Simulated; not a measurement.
Starting structure for a constructed model of the (111) surface of fcc Pt, a layer of Mg in place of the third plane (bottom of the slab: a bare face, its two planes held).

```yaml
crystal:
  lattice:
    - [2.80721, 0.00000, 0.00000]
    - [-1.40361, 2.43112, 0.00000]
    - [0.00000, 0.00000, 28.00000]
  atoms:
    - { symbol: Pt, position: [0.33333, 0.66667, 0.29428] }
    - { symbol: Pt, position: [0.66667, 0.33333, 0.37614] }
    - { symbol: Pt, position: [0.00000, 0.00000, 0.45800] }
    - { symbol: Mg, position: [0.33333, 0.66667, 0.54093] }
    - { symbol: Pt, position: [0.66667, 0.33333, 0.62386] }
    - { symbol: Pt, position: [0.00000, 0.00000, 0.70572] }
```

Method: PBE (plane waves to 420 eV, PAW).

Slab: 6 atoms, 11.5 Å thick at the start; k 15x15x1, smearing 0.1 eV, dipole-corrected; 2 atoms held, the rest relaxed; start symmetry kept, larger cells not searched; no spin, no spin-orbit, no U. Held atoms (counted from 1): 1, 2.

Q: Which atoms move most when this structure relaxes, how far, and what energy is gained?

A: the energy falls by 0.17 eV. In PBE it lies 0.38 eV a 1x1 cell over the lowest computed structure of the same composition (a layer of Mg in place of the second plane). Moves over a fifth of the largest (Å, atoms counted from 1):

```tsv
atom	Δx	Δy	Δz
Pt5	0.00	0.00	-0.22
Pt6	0.00	0.00	-0.10
Pt3	0.00	0.00	0.09
Mg4	0.00	0.00	-0.05
```

Path of the relaxation:

```tsv
step	E − E_final (eV)	largest force component (eV/Å)
1	0.168	1.304
2	0.024	0.378
3	0.002	0.117
4	0.000	0.086
5	0.000	0.008
6	0.000	0.008
```
